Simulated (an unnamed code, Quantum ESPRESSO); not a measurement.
A Quantum ESPRESSO input for a self-consistent single point of BaAlSiH (P1, 4 atoms in the cell) (DFT, LDA (PZ), plane waves, GBRV 1.5 ultrasoft (LDA) pseudopotentials):

```fortran
&control
  calculation = 'scf'
  prefix = 'scf'
  outdir = './work'
  pseudo_dir = './'
  tprnfor = .true.
  tstress = .true.
/
&system
  ibrav = 0
  nat = 4
  ntyp = 4
  ecutwfc = 40
  ecutrho = 200
  occupations = 'fixed'
  nbnd = 11
/
&electrons
  conv_thr = 1.0d-10
/
ATOMIC_SPECIES
Ba   137.3270  ba_lda_v1.uspp.F.UPF
Al    26.9815  al_lda_v1.uspp.F.UPF
Si    28.0850  si_lda_v1.uspp.F.UPF
H      1.0080  h_lda_v1.4.uspp.F.UPF
CELL_PARAMETERS angstrom
   4.3090910000     0.0000000000     0.0000000000
  -2.1545460000     3.7317820000     0.0000000000
   0.0000000000     0.0000000000     5.2320270000
ATOMIC_POSITIONS crystal
Ba   -0.0061850000   -0.0003770000    0.0043710000
Al    0.6728290000    0.3326730000    0.4619070000
Si    0.3356460000    0.6606430000    0.5544200000
H     0.6643770000    0.3403940000    0.1222110000
K_POINTS automatic
6 6 5  0 0 0
```

### Question
Give the unnamed-code input for the same structure, mesh, smearing and functional.

### Answer
One input that does it (others would too):

Unnamed-code input:
```yaml
crystal:
  lattice:
    - [4.30909100, 0.00000000, 0.00000000]
    - [-2.15454600, 3.73178200, 0.00000000]
    - [0.00000000, 0.00000000, 5.23202700]
  atoms:
    - { symbol: Ba, position: [-0.00618500, -0.00037700, 0.00437100] }
    - { symbol: Al, position: [0.67282900, 0.33267300, 0.46190700] }
    - { symbol: Si, position: [0.33564600, 0.66064300, 0.55442000] }
    - { symbol: H, position: [0.66437700, 0.34039400, 0.12221100] }
basis:
  ecutwfc: 30.9 Ry
kpoints:
  mp_grid: { grid: [6, 6, 5] }
hamiltonian:
  xc: lda
  pseudopotentials: { paw: { folder: ./paw }, kind: paw }
scf:
  occupations: { method: fixed }
output:
  forces: true
  eigenvalues: true
  stress: true
```

Basis, cutoffs, solver keys and any potentials are the target program's own. This input uses DFT, LDA (PW92), plane waves, PAW files made with PBE. LDA parametrisations can differ slightly between programs.

The starting cell comes from a database of computed structures (which also holds hypothetical and non-ambient phases and stackings), without a prior relaxation at this level. Its lattice was rescaled by a random factor within 2.5 % of one. For this run, on top of that: atoms moved at random.
